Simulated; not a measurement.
Rock-salt TaC, treated with r²SCAN (PAW).

Run with plane-wave cutoff 600 eV, 26×26×26 k mesh, Fermi–Dirac smearing of 0.09 eV, scalar-relativistic PAW data made under PBE.

Computed at the level's own relaxed cell.

Hill averages of the elastic tensor: K = 339.2 GPa, G = 231.6 GPa. Volume 11.104 Å³/atom, mean atomic mass 96.479 u.

Q: Work out the density, the sound velocities of a polycrystal and the elastic Debye temperature, and Pugh's ratio at this level.

A: ρ = 1.66054 × 96.479/11.104 = 14.428 g/cm³. v_l = √[(K + 4G/3)/ρ] = 6.702 km/s and v_t = √(G/ρ) = 4.007 km/s. The mean follows from 3/v_m³ = 1/v_l³ + 2/v_t³: v_m = 4.434 km/s. Θ_D = (ħ/k_B) v_m (6π²/V)^(1/3) = 76.38 K Å s/km × 4.434 × 1.7471 Å⁻¹ = 592 K, counting all atoms of the cell. K/G = 1.46, to be set beside Pugh's rough bound of 1.75 between brittle and ductile metals.
